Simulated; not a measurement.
Converging zone-centre phonons against the mesh: TaS2 (P-3m1, 3 atoms in the cell)

```
TaS2
1.0
    3.39301     0.00000     0.00000
   -1.69650     2.93843     0.00000
    0.00000     0.00000     6.18648
Ta S
1 2
Cartesian
  0.00000   0.00000   0.00000
  1.69651   0.97948   4.66634
  0.00000   1.95896   1.52014
```

Level of theory: PBEsol, default PAW files made with PBE (plane waves).

Base settings: basis.ecutwfc = 420 eV; kpoints.mp_grid.grid = 11 11 6; hamiltonian.xc = pbesol; hamiltonian.pseudopotentials = {kind: paw} (the program's default PAW files); scf.occupations.method = gaussian; scf.occupations.width = 0.1 eV.

In this ladder: phonons.method = dfpt.

Frequencies are those of the unrelaxed cell, without the LO-TO term of polar crystals.

Only quantities that move along the ladder and can be compared are tabulated.

Core times come from one kind of shared machine, to one figure; runs under 30 s give none.

The starting cell comes from a database of computed structures (which also holds hypothetical and non-ambient phases and stackings), without a prior relaxation at this level. Its lattice was rescaled by up to half a per cent. Spin polarisation is off; with an odd number of electrons in the cell that forces a metal, and a magnetic state may lie lower. In the base run, with a pressure of about -4 GPa the cell is away from its equilibrium volume at this level.

Steps (kpoints.mp_grid.grid): 3 3 2; 4 4 2; 5 5 2; 6 6 3; 7 7 4; 9 9 4; 11 11 5; 13 13 7; 16 16 8; 20 20 10.

Problem. What is the coarsest kpoints.mp_grid.grid that holds the lowest optical frequency within 5 cm⁻¹ of the last step, with all finer ones?

Solution. 9 9 4, at about 0.05 of the last step's time; the step before is off by 17 cm⁻¹.

Problem. What is the coarsest kpoints.mp_grid.grid that holds the highest zone-centre frequency within 10 cm⁻¹ of the last step, with all finer ones?

Solution. 6 6 3; the step before is off by 17 cm⁻¹.

| kpoints.mp_grid.grid | highest zone-centre frequency (cm⁻¹) | lowest optical frequency (cm⁻¹) | core time / last (rough) |
|---|---|---|---|
| 3 3 2 | 358.8 | -113.8 | – |
| 4 4 2 | 376.8 | -45.9 | – |
| 5 5 2 | 372.9 | 155.9 | – |
| 6 6 3 | 360.0 | 177.1 | – |
| 7 7 4 | 352.3 | 192.8 | – |
| 9 9 4 | 355.8 | 207.4 | 0.05 |
| 11 11 5 | 357.8 | 208.0 | 0.07 |
| 13 13 7 | 356.4 | 208.5 | 0.2 |
| 16 16 8 | 356.1 | 209.5 | 0.2 |
| 20 20 10 | 356.1 | 209.5 | 1 |

Keys are those of the program.
